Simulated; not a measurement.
Start from GeSe in the GeS type structure (space group Pnma, No. 62; a = 10.520 Å, b = 3.824 Å, c = 4.142 Å; layered, stacked along the Cartesian x axis).

Calculations: PBEsol-D3(BJ), no SOC, earlier PAW set.

Before the change:

The smallest direct gap is 0.61 eV. The band gap is 0.11 eV, the gap character is indirect, Γ–Z (67 % along) → Γ–Z (17 % along) and the pressure is 0.00 GPa.

Now apply this change: the cell is scaled by 1.0234 in all directions; the atoms relax in the strained cell.

Q: What does the calculation give for the smallest direct gap after the change?

A: The smallest direct gap goes up by 0.04 eV to 0.65 eV.

Q: What does the calculation give for the band gap after the change?

A: The band gap grows by 0.38 eV to 0.49 eV.

Q: Estimate the effect on the energy relative to the base.

A: The energy goes up by 3.3 meV/atom.

Q: What happens to the gap character?

A: The gap stays indirect, with both band edges on the line Γ–Z. The conduction band minimum stays 17 % along it. The valence band maximum moves only from k = (0, 0, 1/3) to the neighbouring sampled point (0, 0, 3/8), a shift no larger than the k-point spacing resolves.

Q: How does this affect the pressure?

A: The pressure (mean of the normal stresses, compression positive) goes from zero to -0.27 GPa.

No phonon test of stability was made. The program warned that a D3 coordination switch lies within reach, so dispersion energies are less smooth here. A zero or small gap of GeSe can be the functional's error rather than a property of the material.
